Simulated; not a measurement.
```xyz
15
Lattice="4.5500 0.0000 0.0000 -2.2750 3.9404 0.0000 0.0000 0.0000 49.1000" Properties=species:S:1:pos:R:3 pbc="T T T"
I      2.2750     1.3135     6.9135
Pb     0.0000     0.0000     8.8179
I      0.0000     2.6270    10.7209
I      0.0000     2.6270    14.7833
Pb     2.2750     1.3135    16.6846
I      0.0000     0.0000    18.5854
I      4.5500     0.0000    22.6485
Pb     0.0000     2.6270    24.5500
I      2.2750     1.3135    26.4515
I      2.2750     1.3135    30.5146
Pb     0.0000     0.0000    32.4153
I      0.0000     2.6270    34.3167
I      0.0000     2.6270    38.3791
Pb     2.2750     1.3135    40.2821
I      2.2750     3.9404    42.1865
```

The numbers are results of PBE+D3(BJ) (plane waves to 420 eV, PAW), not measurements. Spin–orbit coupling is left out; with elements this heavy it can move edges by tenths of an eV. Its k-point mesh 9×9×1, Fermi–Dirac width 0.01 eV. A dipole correction is on.

Question: Name the layers and their stacking, and give its gap.

Answer: 5 layers of PbI2, started at parallel, shifted by (2/3,1/3) (PbI2 octahedral (1T); facing I atop I, which symmetry holds and which is mostly a maximum against sliding).
```
Property                                                                                                       Value
---------------------------------------------------------------------  ---------------------------------------------
step of the vacuum level across the stack (top less bottom)                                                  0.00 eV
PBE gap over the mesh and listed points off it                         2.35 eV, indirect (lowest direct gap 2.48 eV)
valence and conduction edges under the vacuum level of the lower face                               6.16 and 3.81 eV
```
